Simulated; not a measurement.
## Element substitutions in GaSe

The parent structure is GaSe in the beta-GaS type structure (space group P6_3/mmc, No. 194; a = 3.705 Å, c = 15.508 Å).

Each row replaces one element on all its sites; cell and atoms are relaxed.

The values are results of PBEsol-D3(BJ), PAW, 420 eV (without spin-orbit coupling), not measurements.

| case | band gap | c/a ratio | volume per atom |
|---|---|---|---|
| base | 0.82 eV | 4.186 | 23.04 Å³ |
| Se → Os | ___ | ___ | ___ |
| Ga → Cd | 0.50 eV | 3.258 | 28.17 Å³ |
| Ga → B | 1.03 eV | 4.284 | 15.20 Å³ |

Q: What belongs in the blanks?

A: 
- Se → Os, band gap: zero
- Se → Os, c/a ratio: 6.103
- Se → Os, volume per atom: 14.38 Å³

Gaps are read on the SCF mesh and a high-symmetry path. Swap products start from the parent's structure and symmetry; they can be hypothetical, and stability was not tested. No spin polarisation for GaOs.
